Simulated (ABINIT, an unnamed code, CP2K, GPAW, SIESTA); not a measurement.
**Code comparison for SrZnSbF (P4/nmm, 8 atoms in the cell)**

Self-consistent single point.

```yaml
crystal:
  lattice:
    - [4.35454, 0.00000, 0.00000]
    - [0.00000, 4.35454, 0.00000]
    - [0.00000, 0.00000, 9.47616]
  atoms:
    - { symbol: Sr, position: [0.00000, 0.50000, 0.86010] }
    - { symbol: Sr, position: [0.50000, 0.00000, 0.13990] }
    - { symbol: Zn, position: [0.50000, 0.50000, 0.50000] }
    - { symbol: Zn, position: [0.00000, 0.00000, 0.50000] }
    - { symbol: Sb, position: [0.00000, 0.50000, 0.32098] }
    - { symbol: Sb, position: [0.50000, 0.00000, 0.67902] }
    - { symbol: F, position: [0.50000, 0.50000, 0.00000] }
    - { symbol: F, position: [0.00000, 0.00000, 0.00000] }
```

All programs got the same cell, k-point mesh and kind of occupations (in the unnamed code's words: kpoints.mp_grid.grid = 5 5 3; scf.occupations.method = gaussian; scf.occupations.width = 0.01 Ry); potentials, basis and cutoffs are each program's usual ones.

```
code                                                                                                                       model  pressure (GPa)  largest force (eV/Å)  k-points       cutoff
------  ------------------------------------------------------------------------------------------------------------------------  --------------  --------------------  --------  -----------
SIESTA  LDA PW92, numerical atomic orbitals DZP, PseudoDojo LDA standard norm-conserving potentials (rewritten from UPF to PSML)           -5.59                 0.320        38  grid 350 Ry
GPAW                                                               LDA (Perdew-Wang 92), GPAW PAW datasets LDA (gpaw-data 1.0.1)               –                 0.447        12       900 eV
ABINIT                                                                                        LDA (PW92), PAW (JTH v2.0 LDA PAW)           -5.69                 0.401        12        30 Ha
CP2K                                        LDA (Pade form), GPW, DZVP-MOLOPT-SR-GTH basis, GTH-PADE potentials (GTH_POTENTIALS)           -4.70                 0.318        38  grid 600 Ry
unnamed                                                                                      LDA (PW92), PAW files made with PBE           -5.54                 0.392        12      default
```

Size of the force on each atom (eV/Å): Sizes of forces hide their directions.

```csv
code,Sr1,Sr2,Zn3,Zn4,Sb5,Sb6,F7,F8
SIESTA,0.029,0.029,0.000,0.000,0.320,0.320,0.000,0.000
GPAW,0.359,0.359,0.000,0.000,0.447,0.447,0.000,0.000
ABINIT,0.396,0.396,0.000,0.000,0.401,0.401,0.000,0.000
CP2K,0.316,0.316,0.000,0.000,0.318,0.318,0.000,0.000
unnamed code,0.388,0.388,0.000,0.000,0.392,0.392,0.000,0.000
```

A dash marks a value that a program does not give, or that is left out as unsure.

No clean gap comes from SIESTA, GPAW, ABINIT, CP2K and the unnamed code: levels at the Fermi energy touch, overlap or are partly filled at this smearing.

The spread over the programs that give each value: pressure within 0.99 GPa; largest force within 0.129 eV/Å.

The starting cell comes from a database of computed structures (which also holds hypothetical and non-ambient phases and stackings), without a prior relaxation at this level. On the unnamed code's run: Spin-orbit coupling is off. In the base run, with a pressure of about -5 GPa the cell is away from its equilibrium volume at this level. The run gives no clean gap (levels at the Fermi energy touch, overlap or are partly filled at this smearing), which alone does not show that the compound is a metal.

Task: Why do the programs differ, and what cannot be compared?

Result: Differences of this kind can come from the potentials, where these differ, and from what each basis and cutoff leave unconverged. The valence holds different numbers of electrons (SIESTA 104, GPAW 88, ABINIT 88, CP2K 68, the unnamed code 88). The zero of total energies and Fermi levels follows the potentials and each program's conventions, so they are not compared here. SIESTA and CP2K use small atom-centred bases, whose incompleteness enters pressures, forces and empty levels differently from a plane-wave cutoff. The unnamed code's pressure is given at a fixed set of plane waves, as the other plane-wave codes print theirs; with its correction for the finite basis it is -5.40 GPa. The pressure of GPAW is left out: its cutoff lies under the one at which its stress was checked. The programs reduce the same mesh by symmetry to different extents, which changes the work and not the result. In the force vectors, SIESTA (by 0.417) and CP2K (by 0.082) lie more than 0.08 eV/Å from the median of the plane-wave programs.

Left out of this page: Quantum ESPRESSO (failed or unconverged); Elk and FLEUR (not drawn, or without a comparable value).

Keys are those of the unnamed code.
